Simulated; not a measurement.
```yaml
crystal:
  lattice:
    - [-6.41142, 6.41243, 6.41029]
    - [6.41220, -6.40415, 6.40279]
    - [6.40855, 6.40128, -6.40201]
  atoms:
    - { symbol: In, position: [0.99852, 0.23859, 0.73604] }
    - { symbol: In, position: [0.98775, 0.48765, 0.49105] }
    - { symbol: In, position: [0.98631, 0.73649, 0.24996] }
    - { symbol: In, position: [0.23710, 0.99960, 0.75188] }
    - { symbol: In, position: [0.99037, 0.00207, 0.98877] }
    - { symbol: In, position: [0.25055, 0.26325, 0.51246] }
    - { symbol: In, position: [0.25035, 0.51294, 0.26372] }
    - { symbol: In, position: [0.51214, 0.75337, 0.75135] }
    - { symbol: In, position: [0.24863, 0.74978, 0.99869] }
    - { symbol: In, position: [0.50026, 0.98704, 0.50312] }
    - { symbol: In, position: [0.51080, 0.26376, 0.26291] }
    - { symbol: In, position: [0.73748, 0.49766, 0.73568] }
    - { symbol: In, position: [0.51449, 0.51497, 0.00142] }
    - { symbol: In, position: [0.74775, 0.74795, 0.49584] }
    - { symbol: In, position: [0.76499, 0.99825, 0.24904] }
    - { symbol: In, position: [0.76177, 0.24797, 0.01046] }
    - { symbol: Sb, position: [0.25135, 0.49648, 0.00011] }
    - { symbol: Sb, position: [0.24868, 0.74528, 0.74277] }
    - { symbol: Sb, position: [0.24542, 0.99868, 0.49926] }
    - { symbol: Sb, position: [0.50444, 0.25459, 0.00196] }
    - { symbol: Sb, position: [0.24793, 0.25373, 0.25247] }
    - { symbol: As, position: [0.50212, 0.50608, 0.74999] }
    - { symbol: As, position: [0.50495, 0.74717, 0.50326] }
    - { symbol: As, position: [0.75221, 0.99824, 0.99999] }
    - { symbol: Sb, position: [0.50942, 0.00235, 0.25411] }
    - { symbol: Sb, position: [0.75205, 0.24988, 0.75093] }
    - { symbol: As, position: [0.75257, 0.50584, 0.50043] }
    - { symbol: Sb, position: [0.99185, 0.74847, 0.99741] }
    - { symbol: As, position: [0.75166, 0.75172, 0.25297] }
    - { symbol: As, position: [0.99001, 0.99463, 0.74205] }
    - { symbol: As, position: [0.99819, 0.24792, 0.49592] }
    - { symbol: As, position: [0.99788, 0.49762, 0.25397] }
```

The mixing enthalpy is taken against the end members in the zinc blende type, relaxed in the same cell and mesh.

Computed with PBE (plane waves to 420 eV, PAW). Scalar-relativistic, without spin–orbit coupling; with elements this heavy it can move edges by tenths of an eV. Its k-point mesh 3×3×3, Fermi–Dirac width 0.01 eV.

Q: Give the composition and order of this alloy cell, and its volume, bond lengths, mixing enthalpy and gap.

A: A 32-atom cell of In(As,Sb) started in the zinc blende structure, site fractions As 0.500, Sb 0.500, short-range order -0.04 among the nearest mixed sites (0 is random, a negative value favours unlike neighbours), space group P1 at the end.
volume per atom: 32.89 Å³
As–In bonds (within 1.22 times the sum of covalent radii): 2.704 Å on average, from 2.670 to 2.722 (32)
In–Sb bonds (within 1.22 times the sum of covalent radii): 2.851 Å on average, from 2.823 to 2.872 (32)
mixing enthalpy per site of the mixed sublattice: 28 meV
departure of the mean lattice parameter from Vegard's line: under 0.15 %, inside the noise of the relaxations
PBE gap over the mesh and listed points off it: closed or nearly so
